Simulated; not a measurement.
# Monolayer 1H MoSe2 under -2 % biaxial strain

The numbers are results of PBE (plane waves to 420 eV, PAW), not measurements.

Model: 3-atom slab, 12x12x1 mesh, Fermi-Dirac 0.025 eV, dipole correction, all atoms relaxed; held to the start's symmetry, so lower structures may exist; no spin, no spin-orbit, no U.

```
Item                                                                   Result
-----------------------------------------------  ----------------------------
gap of the slab on its k-mesh                                         1.52 eV
highest filled level below the top vacuum level                       5.23 eV
energy released by relaxation                                        0.009 eV
cost                                             very roughly 60 core-seconds
```
